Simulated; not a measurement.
The parent structure is SnO (space group P4/nmm, No. 129; a = 3.837 Å, c = 4.759 Å; layered, stacked along the Cartesian z axis). Axes: x, y, z lie along a, b, c of the conventional cell.

The values are results of PBE-D3(BJ) (plane waves to 420 eV, PAW, no SOC), not measurements.

For the base:

| Property | Value |
|---|---|
| Pressure | 0.0 GPa |
| Band gap | zero |
| Shortest interatomic distance | 2.241 Å |

Now apply this change: uniaxial strain ε_zz = +1.20 %, all other strain components held at zero, atoms relaxed at fixed cell.

### Question
What happens to the largest internal atomic displacement, energy relative to the base, pressure, band gap and shortest interatomic distance?

### Answer
The largest internal atomic displacement comes out as 0.012 Å; the energy stays essentially unchanged; the pressure (mean of the normal stresses, compression positive) goes from zero to -0.2 GPa; the bands, which overlap by about 0.01 eV in the base, separate to leave a small gap of about 0.05 eV; the shortest interatomic distance is nearly the same (2.242 Å against 2.241 Å in the base).

Stability against distortions was not tested. All final runs are without spin polarisation. The small gap is only about as wide as the smearing (0.05 eV). A zero or small gap of SnO can be the functional's error rather than a property of the material.

The program is a quantum-chemistry and plane-wave code.
